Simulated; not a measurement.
# Pulling apart rock-salt CaO on a (110) plane

A periodic column of 16 atoms of rock-salt CaO on a (110) plane, 13.7 Å high with a cross-section of 16.50 Å², is opened rigidly by δ between two planes (CaO and CaO) that lie 1.71 Å apart in the crystal; no atom relaxes. E is the energy per area over the closed crystal. It reaches 3.21 J/m² at δ = 3.5 Å and 3.295 J/m² at 7 Å, which is taken as W, the work of separation into unrelaxed faces. Rose's binding relation, made for metals, has E = W·[1 - (1 + t)·exp(-t)] with t = δ/λ, so each row gives a t, and t should be a line through zero in δ. At large t a small error in W moves t much: 1 % in W is about 0.05 at t = 3. Computed with PBE (plane waves to 420 eV, PAW). All rows share a 8×6×2 k mesh and Fermi-Dirac smearing of 0.05 eV (energies taken to zero smearing), without spin polarisation or spin-orbit coupling.

```csv
δ (Å),t,E (J/m²)
0.30,0.48,0.274
0.45,0.72,0.533
0.60,0.96,0.822
0.80,1.28,1.211
1.00,1.61,1.574
1.70,?,?
```

Taking a straight line for t over the 5 complete rows: With u = δ - 0.63, the rows have u = -0.33000, -0.18000, -0.03000, 0.17000, 0.37000. Means: u 0, t 1.010. About the means, the sum of products is 0.49650 and the sum of squares of u is 0.30800; the slope is their ratio. Least squares gives t = 1.010 + 1.612·u. Residuals (row less fit): 0.002, 0.000, -0.002, -0.004, 0.004; standard error 0.003 (degrees of freedom: 3). The slope gives λ = 0.62 Å, and the line's value at δ = 0 is -0.01, where the relation has zero. The relation's largest opening stress is W/(e·λ) = 3.295/(2.718 × 0.62) × 10 = 20 GPa; the steepest step between computed openings has 19 GPa.

What does the fit predict for t at δ = 1.70, and how far is the calculated value from it?

u = 1.07000, so t = 1.010 + 1.612 × 1.07000 = 2.735. The calculation gives 2.74, 0.005 above the prediction (0.2 % of the range of t in the table). The row lies outside the fitted rows, so this is an extrapolation.

 Openings of 0.15, 1.3, 2.2 and 2.8 Å were run too and aren't shown. Only series are tabulated where E rises all the way to W of 0.6 J/m² or more and the shown t lie near a line through zero, so the table doesn't show how often the relation holds.

In energy, the predicted t means E = 3.295 × [1 - (1 + 2.73)·exp(-2.73)] = 2.49 J/m², against 2.50 J/m² from the run.

Each row is one calculation, so residuals can be the form's limits or numerical noise.
